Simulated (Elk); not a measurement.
Converging shifted k-point meshes: Al (Fm-3m, 1 atom in the cell)

```xyz
1
Lattice="0.0000 2.0311 2.0311 2.0311 0.0000 2.0311 2.0311 2.0311 0.0000" Properties=species:S:1:pos:R:3 pbc="T T T"
Al     0.0000     0.0000     0.0000
```

Level of theory: PBEsol, all-electron FP-LAPW, Elk's shipped species files, APW+lo basis with extra local orbitals (Elk).

Base settings: xctype = 22; rgkmax = 8; stype = 3; swidth = 0.00367493 Ha; ngridk = 8 8 8; gmaxvr = 16 1/bohr; nxlo = 2; lorbcnd = true; lmaxi = 2.

In this ladder: vkloff = 0.5 0.5 0.5.

Only quantities that move along the ladder and can be compared are tabulated.

Core times come from one kind of shared machine, to one figure; runs under 30 s give none.

The starting cell has typed, rounded lattice constants, without a prior relaxation at this level. Its lattice was rescaled by up to half a per cent. Values depend on the basis (sphere radii, cutoffs, local orbitals), which need not be converged.

Steps (ngridk): 2 2 2; 3 3 3; 4 4 4; 5 5 5; 6 6 6; 7 7 7; 8 8 8; 9 9 9; 10 10 10; 11 11 11; 12 12 12; 13 13 13; 15 15 15; 16 16 16; 18 18 18; 20 20 20; 22 22 22; 24 24 24; 27 27 27.

Q: What is the coarsest ngridk that holds the free energy within 5 meV/atom of the last step, with all finer ones?

A: 8 8 8; the step before is off by 13 meV/atom.

| ngridk | free energy less the last step's (meV/atom) | core time / last (rough) |
|---|---|---|
| 2 2 2 | 137.81 | – |
| 3 3 3 | -117.16 | – |
| 4 4 4 | 37.85 | – |
| 5 5 5 | 34.27 | – |
| 6 6 6 | 7.00 | – |
| 7 7 7 | 12.84 | – |
| 8 8 8 | -3.22 | – |
| 9 9 9 | -0.10 | – |
| 10 10 10 | -2.36 | – |
| 11 11 11 | -2.62 | – |
| 12 12 12 | 0.85 | – |
| 13 13 13 | 0.01 | – |
| 15 15 15 | 0.64 | – |
| 16 16 16 | 0.28 | – |
| 18 18 18 | -0.44 | – |
| 20 20 20 | -0.26 | – |
| 22 22 22 | 0.09 | 0.6 |
| 24 24 24 | 0.12 | 0.7 |
| 27 27 27 | 0.00 | 1 |

Two neighbours can agree and both be off: 10 10 10 and 11 11 11 differ by 0.26 meV/atom in the free energy, yet lie 2.36 and 2.62 meV/atom below the last step.
